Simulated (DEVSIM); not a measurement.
Device: Si/Ge n-p heterojunction, at 300 K.

```csv
layer (left to right),material,thickness (μm),Nd (cm⁻³),Na (cm⁻³),τn (s),τp (s)
1,Si,0.0930,1.3e17,-,0.00018,0.00018
2,Ge,0.890,-,1.8e18,0.00018,0.00018
```

Left contact: ohmic. Right contact: ohmic. Voltage is applied to the left contact. Recombination: SRH at mid-gap, radiative. Mobility is μmin + (μ − μmin)/(1 + (N/Nref)^α).

This is a model device: material constants are rounded textbook-type values typed into the input, and sizes, dopings and lifetimes were drawn at random. Values at 300 K.

```csv
parameter,Si,Ge
gap (eV),1.124,0.664
affinity (eV),4.05,4
permittivity,11.7,16
Nc (cm⁻³),2.86e19,1.04e19
Nv (cm⁻³),3.1e19,6e18
μn (cm²/Vs),1417,3900
μp (cm²/Vs),470,1900
"μn,min",52,150
"μp,min",45,100
"Nref,n",9.7e16,2.6e17
"Nref,p",2.2e17,4e17
αn,0.68,0.56
αp,0.72,0.6
B (cm³/s),4.7e-15,6.4e-14
```

Simulated with DEVSIM: 1D drift-diffusion, Boltzmann statistics, complete ionisation; no tunnelling, impact ionisation, image-force lowering or self-heating. Band offsets follow the typed affinities; no thermionic-emission limit at abrupt steps, no polarisation charge.

The thickness of layer 2 was swept, all else fixed.

```json
[
 {"thickness of layer 2 (μm)": "0.18", "dark forward voltage at 100 A/cm² (V)": "0.370", "dark forward voltage at 1 A/cm² (V)": "0.250"},
 {"thickness of layer 2 (μm)": "0.31", "dark forward voltage at 100 A/cm² (V)": "0.384", "dark forward voltage at 1 A/cm² (V)": "0.265"},
 {"thickness of layer 2 (μm)": "0.53", "dark forward voltage at 100 A/cm² (V)": "0.398", "dark forward voltage at 1 A/cm² (V)": "0.279"},
 {"thickness of layer 2 (μm)": "0.89", "dark forward voltage at 100 A/cm² (V)": "0.411", "dark forward voltage at 1 A/cm² (V)": "0.292"},
 {"thickness of layer 2 (μm)": "1.5", "dark forward voltage at 100 A/cm² (V)": "0.425", "dark forward voltage at 1 A/cm² (V)": "0.306"},
 {"thickness of layer 2 (μm)": "2.7", "dark forward voltage at 100 A/cm² (V)": "0.440", "dark forward voltage at 1 A/cm² (V)": "0.321"},
 {"thickness of layer 2 (μm)": "4.5", "dark forward voltage at 100 A/cm² (V)": "0.453", "dark forward voltage at 1 A/cm² (V)": "0.334"}
]
```

From the first row to the last the dark forward voltage at 100 A/cm² goes from 0.370 to 0.453. From the first row to the last the dark forward voltage at 1 A/cm² goes from 0.250 to 0.334.
